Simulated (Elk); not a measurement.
Input and output of a self-consistent single point for Hf (Fm-3m, 1 atom in the cell) (Elk).

Computed with LDA (PW92), spin-orbit coupling in second variation, all-electron FP-LAPW, Elk's shipped species files, LAPW+lo basis in Elk.

```
CELL_PARAMETERS angstrom
      0.00000     2.22000     2.22000
      2.22000     0.00000     2.22000
      2.22000     2.22000     0.00000
ATOMIC_POSITIONS crystal
  Hf 0.00000 0.00000 0.00000
```

Reference input (self-consistent single point, DFT, LDA (PW92), all-electron FP-LAPW, Elk's shipped species files, LAPW+lo basis): xctype = 3; rgkmax = 8; stype = 3; swidth = 0.00183747 Ha; ngridk = 13 13 13; gmaxvr = 16 1/bohr; nxoapwlo = 1. This run's input differs from it in these lines:

```diff
@@ -5,2 +5,5 @@
   3
+
+spinorb
+  .true.
 
@@ -14,2 +17,8 @@
   1
+
+lmaxi
+  3
+
+nempty
+  10
```

The program printed (abridged):

```
│ Self-consistent loop started │
│ Loop number : 1 │
 total energy                :     -15085.8394972
 total moment                :   0.1121175844E-21 -0.9233940686E-22 -0.9944621056E-22
│ Loop number : 2 │
 total energy                :     -15086.1121254
 total moment                :   0.2181736917E-22  0.4060394399E-22  0.1508147622E-21
RMS change in Kohn-Sham potential (target) :   0.6820147811E-01 (  0.1000000000E-05)
Absolute change in total energy (target)   :   0.2726282472     (  0.1000000000E-03)
│ Loop number : 3 │
 total energy                :     -15087.4981289
   [... lines left out ...]
 total energy                :     -15088.8241262
 total moment                :  -0.3195220412E-22  0.3012092354E-21  0.1894589923E-22
RMS change in Kohn-Sham potential (target) :   0.3110157922E-06 (  0.1000000000E-05)
Absolute change in total energy (target)   :   0.1035804962E-03 (  0.1000000000E-03)
│ Loop number : 14 │
 total energy                :     -15088.8241359
 total moment                :   0.1040440802E-21 -0.4148673545E-21  0.1084191640E-22
RMS change in Kohn-Sham potential (target) :   0.6582075196E-07 (  0.1000000000E-05)
Absolute change in total energy (target)   :   0.3559073230E-04 (  0.1000000000E-03)
Convergence targets achieved

│ Loop number : 15 │

Energies :
 Fermi                       :     0.335046265853
 xc effective B-field        :    -0.648390358321E-07
 external B-field            :     -0.00000000000
 total energy                :     -15088.8241339
 (external B-field energy excluded from total)

Density of states at Fermi energy :    42.80677622
 (states/Hartree/unit cell)

Estimated indirect band gap :   0.1082552052E-02
 from k-point     67 to k-point     79
Estimated direct band gap   :   0.2354840941E-01
 at k-point     37

Charges :
 core                        :    46.00000000
 valence                     :    26.00000000
 interstitial                :    1.483222071
 muffin-tins (core leakage)
  species :    1 (Hf)
   atom    1                 :    70.51677793     (  0.3378135318E-06)
   [... lines left out ...]

Moments :
 interstitial                :  -0.7317397536E-22 -0.1393249042E-21 -0.1126050596E-21
 muffin-tins
  species :    1 (Hf)
   atom    1                 :   0.3713399577E-22 -0.2281538958E-22  0.5579197765E-22
 total in muffin-tins        :   0.3713399577E-22 -0.2281538958E-22  0.5579197765E-22
 total moment                :  -0.3603997959E-22 -0.1621402938E-21 -0.5681308191E-22

│ Self-consistent loop stopped │
```

The run converged in 15 iterations. The count includes the last loop, which Elk runs after its targets are met. 

The starting cell comes from a database of published, mostly measured structures (it also holds non-ambient and calculated ones), without a prior relaxation at this level. Values depend on the basis (sphere radii, cutoffs, local orbitals), which need not be converged. The log's line on a gap gives a spacing of levels on this mesh, which the program prints for metals too.

Cost on one core of a shared machine: roughly 50 s.
